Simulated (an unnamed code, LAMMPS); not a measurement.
## How well does each level of theory give the lattice parameter c of α-quartz-type GeO2 (metastable phase)?

Reference value: 5.652 Å (measured, temperature not stated, not corrected to a static lattice; as tabulated in Saito and Ono (2011), arXiv:1008.4998).

**Question.** Put these levels in order of the lattice parameter c that they give for α-quartz-type GeO2 (metastable phase), smallest first: LDA (unnamed code), PBE (unnamed code), PBE0 (unnamed code), PBEsol-D3(BJ) (unnamed code), ionic model pedone2006 (rigid ions, LAMMPS).

**Answer.** LDA (5.615 Å), PBEsol-D3(BJ) (5.659 Å), PBE0 (5.698 Å), PBE (5.769 Å), ionic model pedone2006 (5.955 Å)

Differences against the reference: ionic model pedone2006 +5.36 %, LDA -0.65 %, PBE +2.07 %, PBEsol-D3(BJ) +0.12 %, PBE0 +0.81 %.

The measured value isn't corrected to a static lattice, so vibrations enter the comparison.  Cutoffs and k meshes differ between the levels. The unnamed code's density-functional and Hartree–Fock values are scalar-relativistic unless marked +SOC, with PAW data made under PBE.

Empirical potentials (ionic model pedone2006) are fitted to chosen data: where that held the value shown, agreement is built in, and what lay outside the fit can be far off.

Differences are worked out from the printed values.
